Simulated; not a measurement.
Seebeck coefficient (μV/K, mean over directions) of n-type KNbO$_{3}$ (P4mm) against carrier density, the program with PBEsol, rigid bands. Computed gap 1.57 eV; densities at which minority carriers matter at this gap, or further valleys turn the trend, are left out. Conductivity mass 0.41 mₑ (harmonic mean over directions), N_c = 2.3e19 cm⁻³ at 300 K.

```
electron density       300 K       500 K
----------------  ----------  ----------
1e16 cm⁻³               -874        -937
1e17 cm⁻³         (withheld)        -738
1e18 cm⁻³               -477        -540
3e18 cm⁻³               -383  (withheld)
1e19 cm⁻³               -282        -343
3e19 cm⁻³               -194        -251
1e20 cm⁻³               -109        -155
3e20 cm⁻³                -48         -78
1e21 cm⁻³                -17         -50
```

Q: What belongs in the gaps?

A: 
- 1e17 cm⁻³, 300 K: -675
- 3e18 cm⁻³, 500 K: -446

Rigid bands with a gap fixed in temperature, one relaxation time for all states, no polarons or phonon drag, and whether or not such doping can be reached. Spin-orbit coupling is left out.
